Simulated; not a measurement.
```xyz
16
Lattice="3.4692 0.0000 0.0000 0.0000 3.4692 0.0000 0.0000 0.0000 19.2395" Properties=species:S:1:pos:R:3 pbc="T T T"
Ca     0.0000     0.0000     0.0055
O      1.7346     1.7346    -0.0212
Ca     1.7346     1.7346     2.4023
O      0.0000     0.0000     2.4103
Ca     0.0000     0.0000     4.7986
O      1.7346     1.7346     4.7962
Ca     1.7346     1.7346     7.1925
O      0.0000     0.0000     7.1925
Ca     0.0000     0.0000     9.5863
O      1.7346     1.7346     9.5887
Ca     1.7346     1.7346    11.9827
O      0.0000     0.0000    11.9747
Ca     0.0000     0.0000    14.3795
O      1.7346     1.7346    14.4061
Y      1.7346     1.7346    16.8122
N      0.0000     0.0000    16.8122
```

Calculation: PBE (plane waves to 420 eV, PAW). Scalar-relativistic, without spin–orbit coupling; PBE gaps are too small against experiment. Its k-point mesh 9×9×2, Fermi–Dirac width 0.01 eV.

### Question
This cell holds two materials in layers. Name them, and give its gap.

### Answer
A (001) superlattice of 7 layers of CaO and 1 of YN (both in the rock salt type), in-plane lattice that of YN; the cell holds Ca7O7Y1N1.
The strain of bulk CaO held on this lattice, in plane and along the normal comes out as +1.55 %, then -0.88 % and the PBE gap of the superlattice over the mesh and listed points off it comes out as 1.07 eV.
